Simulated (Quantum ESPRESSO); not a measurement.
Troubleshooting Quantum ESPRESSO: a failed run on ZrTiN2 (P4/mmm, 4 atoms in the cell). The aim is a self-consistent single point with DFT, LDA (PZ), plane waves, GBRV 1.5 ultrasoft (LDA) pseudopotentials.

Cell that was meant: a = 3.0817 Å, b = 3.0817 Å, c = 4.3508 Å, α = 90.00°, β = 90.00°, γ = 90.00°.

Part of the input:

```fortran
 ibrav = 6,
 A = 3.0816670000,
 C = 4.3508440000,
...
N     0.5000000000    0.5000000000    0.0000000000
K_POINTS {automatic}
9 9 6  0 0 0
CELL_PARAMETERS {angstrom}
    3.08166700     0.00000000     0.00000000
    0.00000000     3.08166700     0.00000000
    0.00000000     0.00000000     4.35084400
```

Output (repeated stretches shortened):

```
 %%%%%%%%%%%%%%%%%%%%%%%%%%%%%%%%%%%%%%%%%%%%%%%%%%%%%%%%%%%%%%%%%%%%%%%%%%%%%%
     Error in routine cell_base_init (2):
     redundant data for cell parameters
 %%%%%%%%%%%%%%%%%%%%%%%%%%%%%%%%%%%%%%%%%%%%%%%%%%%%%%%%%%%%%%%%%%%%%%%%%%%%%%

     stopping ...
```

**Question.** From the messages shown, name the fault and mend the input.

**Answer.** The fault is the cell or its scale given twice. The lattice is set by ibrav = 6 with A and C, and again by the CELL_PARAMETERS card, which is allowed only with ibrav = 0. Both describe the same cell, but the program refuses the duplicate. To fix it, keep one definition. The program stopped before any SCF iteration.

An input that runs soundly differs in these lines (not the only fix; some lines may just follow from the change or write a value another way):
```diff
-CELL_PARAMETERS {angstrom}
-    3.08166700     0.00000000     0.00000000
-    0.00000000     3.08166700     0.00000000
-    0.00000000     0.00000000     4.35084400
```

With that input, the run converged in 13 iterations: free energy E − TS -3529.4024 eV; Fermi level (on the code's own zero) 17.90 eV; pressure 4.31 GPa (DFT, LDA (PZ), plane waves, GBRV 1.5 ultrasoft (LDA) pseudopotentials).

On the sound input: the starting cell comes from a database of computed structures (which also holds hypothetical and non-ambient phases and stackings), without a prior relaxation at this level. Its lattice was rescaled by a random factor within 2.5 % of one. Spin polarisation is off, so a magnetic state, if there is one, cannot be reached. With a pressure of about 4 GPa the cell is away from its equilibrium volume at this level.
